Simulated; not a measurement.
Take BeS in the zinc blende structure (space group F-43m, No. 216) as the base.

```
BeS
1.0
    0.00000     2.43806     2.43806
    2.43806     0.00000     2.43806
    2.43806     2.43806     0.00000
Be S
1 1
Cartesian
  0.00000   0.00000   0.00000
  1.21903   1.21903   1.21903
```

Cartesian axes are those of the cell as printed.

All numbers come from PBE (PAW; 420 eV plane waves; without spin-orbit coupling).

It is then changed as follows: tensor shear ε_xy = +0.86 % (engineering shear γ = 0.0172); the atoms relax in the strained cell.

Task: Predict the stress tensor and what it implies for the stiffness.

Result: Stress of the strained cell less that of the base (GPa, compression positive):
```
   0.03   -1.42    0.00
  -1.42    0.03    0.00
   0.00    0.00    0.00
```

Then −Δσ/γ with γ = 2ε = 0.0172 gives relaxed-ion elastic constants: C66 ≈ 82 GPa.

No phonon test of stability was made.
